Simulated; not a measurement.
# Point defect Mo on the Al site in fcc Al

All values below come from PBE, PAW (plane waves to 420 eV). Cell and caveats: 108-site cell; 4×4×4 shifted k-points; start: the Al site; energies good to tenths of an eV; the relaxation kept the symmetry of the starting site.

Neighbours after relaxation, in Å: of the Mo atom: Al 2.79, Al 2.79, Al 2.79, Al 2.79, Al 2.79, Al 2.79, Al 2.79, Al 2.79 (the shell may go on).

Formation energies E_f are those of the neutral cell. Chemical conditions: host crystal and elements as references (Δμ(Al) = 0.00 eV, Δμ(Mo) = 0.00 eV; Mo taken from its element, since no compound that bounds it was computed at this level; only phases computed here count, gases as isolated molecules at 0 K). Reference phases: Al: fcc Al, Mo: bcc Mo.

```csv
charge,moment (μB),point group,largest move off a lattice site (Å),"E_f, host crystal and elements as references (eV)"
0,not spin-polarised,Oh,0.07,-0.95
```

Point groups are those of the whole cell at tolerances of 0.03 and 0.1 Å ("near" where only the looser one holds); none is given for unsettled states.

All states together cost about 12 core-minutes (a rough figure).
